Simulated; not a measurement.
Band offset of CdSe/CdTe (001) on CdSe by the potential line-up, from a (001) superlattice of 6 double layers of CdSe and 6 of CdTe (both in the zinc blende type), in-plane lattice that of CdSe strained by +2 %; the cell holds Cd12Se6Te6 (CdSe held in this type, which need not be the stable form). Offsets are the edge of CdTe less that of CdSe.

Methods: PBE (plane waves to 420 eV, PAW); r2SCAN (plane waves to 500 eV, PAW); HSE06 (plane waves to 420 eV, PAW). Geometries and values that name no level are of the first. No spin–orbit coupling; with elements this heavy it can move edges by tenths of an eV. Its k-point mesh 5×5×1, Fermi–Dirac width 0.01 eV. HSE06 ran on meshes of its own (5×5×3); its edges and gaps are taken over the mesh and over extra points off it, mostly where PBE has its edges.

| quantity (eV) | CdSe | CdTe |
|---|---|---|
| valence edge over the bulk's mean potential (HSE06) | -0.215 | -0.294 |
| conduction edge over the same (HSE06) | 1.071 | 1.075 |

In the superlattice the mean electrostatic potential energy in CdTe lies +0.650 eV against that in CdSe (PBE).

Q: Work out the offsets and the type of alignment.

A: Valence: -0.294 − (-0.215) + (+0.650) = +0.57 eV. Conduction: 1.075 − (1.071) + (+0.650) = +0.65 eV. The junction is type II (staggered).
